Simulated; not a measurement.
Start from IrO₂ in the rutile structure (space group P4_2/mnm, No. 136; a = 4.488 Å, c = 3.161 Å).

Method: DFT with r2SCAN, PAW potentials and a 500 eV plane-wave cutoff, without spin-orbit coupling.

Base values:

The band gap is zero.

Perturbation: every Ir is replaced by Si, then cell and atoms are relaxed.

### Question
What does the calculation give for the valence-band top at Γ, electron mass, band gap and hole mass after the change?

### Answer
The valence-band top at Γ (three highest levels, from the VBM) amounts to 0.00, -0.88, -0.88 eV; the electron mass is 0.38 mₑ along c, 0.48 mₑ across (at Γ); the band gap changes from zero to 6.51 eV; the hole mass amounts to 1.7 mₑ along c, 1.1 mₑ across (at Γ).

Effective masses come from finite differences of ±0.01 Å⁻¹. Whether these cells are dynamically stable was not tested. No Hubbard U is applied, and correlation can decide whether such a compound is a metal. All final runs are without spin polarisation.
